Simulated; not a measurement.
# BN, response to strain

The parent structure is BN in the zinc blende structure (space group F-43m, No. 216; a = 3.6247 Å). Axes: x, y, z lie along the cube axes.

Strains are applied to the cell and any free atomic positions relax; under biaxial strain the out-of-plane vector relaxes too.

Calculations: unnamed code, PBE, PAW, cutoff 420 eV, no SOC.

Candidates:
(a) biaxial strain +0.83 %, plane normal [111], relaxed out of plane
(b) biaxial strain +0.42 %, plane normal [111], relaxed out of plane
(c) biaxial strain −1.67 %, plane normal [111], relaxed out of plane

For the base:

The smallest direct gap comes out as 8.79 eV.

### Question
Order them by smallest direct gap, lowest first.

### Answer
(c) biaxial strain −1.67 %, plane normal [111], relaxed out of plane (8.47 eV), (a) biaxial strain +0.83 %, plane normal [111], relaxed out of plane (8.61 eV), (b) biaxial strain +0.42 %, plane normal [111], relaxed out of plane (8.70 eV)

Whether these cells are dynamically stable was not tested.
